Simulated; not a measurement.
Input:

```
CELL_PARAMETERS angstrom
      3.26599     0.00000     0.00000
      0.00000     3.26599     0.00000
      1.63299    -1.63299     3.91689
ATOMIC_POSITIONS crystal
  Mo 0.00000 0.00000 0.00000
  Si 0.66469 0.33531 0.67062
  Si 0.33531 0.66469 0.32938
```

The crystal is stretched equally along x and y, with its height along z and its atoms relaxed. No spin polarisation.

Calculations: unnamed code, PBE, PAW, cutoff 420 eV, spin-orbit coupling left out. Γ-centred 25×25×25 mesh, Fermi–Dirac width 0.1 eV.

### Question
Predict the band gap and the mean in-plane (xy) stress.

### Answer
The band gap is zero and the mean in-plane stress (compression positive) is -6.7 GPa.

Relaxations keep the symmetry of their start, so a distortion to a lower symmetry or another phase is not found.
